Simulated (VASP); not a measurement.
# CdTe: stress against strain

CdTe (zinc blende, F-43m, 34.080 Å³/atom and stress up to 0.24 GPa in the relaxed cell, cube axes along x, y and z) under a strain ε along a cube axis (axis z), the other axes held. PBEsol in VASP (plane waves, PAW), 480 eV, 8×8×8 Γ-centred mesh, Gaussian smearing 0.05 eV; ions are relaxed, or left where forces stay under 0.02 eV/Å, within the symmetry of each cell. Stress is positive for a compressed cell.

Here s stands for strain and y for stress zz.

```csv
strain (%),stress zz (GPa)
-1.50,1.06
-1.00,0.79
-0.50,0.51
0.00,0.24
0.50,-0.02
1.00,-0.29
1.50,-0.55
3.00,?
```

Question: Fit y against s with a straight line, and predict the withheld value at s = 3.00.

Answer: Means: s 0, y 0.249. About the means, the sum of products is -3.7600 and the sum of squares of s is 7.0000; the slope is their ratio. Least squares gives y = 0.249 - 0.5371·s. Residuals (row less fit): 0.005, 0.004, -0.008, -0.009, 0.000, -0.002, 0.007; standard error 0.007 (degrees of freedom: 5). The slope gives the elastic constant C11 = 53.7 ± 0.3 GPa (± standard error of the fit, which holds the terms cut off). At the withheld row, y = 0.249 - 0.5371 × 3.0 = -1.362 GPa. The calculation gives -1.31 GPa, 0.052 GPa above the prediction (2.2 % of the range of y in the table). The row lies outside the fitted rows, so this is an extrapolation. From the scatter of the fitted rows alone, a prediction at this place has a standard error of 0.011 GPa, so the miss is 4.7 times that.

A polynomial of degree 2 through the 12 other runs of the series gives -1.31 there, so most of the miss is curvature that the fit leaves out. Spin-orbit coupling is left out, which can shift these values for the heavy elements here. Rows are the converged runs of the series near zero and its far end, less any whose ions stayed unrelaxed beside relaxed ones; series whose fitted rows scatter by over a few per cent of the range, as at a crossing or softening among them, aren't shown in this form. Most that stay on the fit to the last digits aren't either.
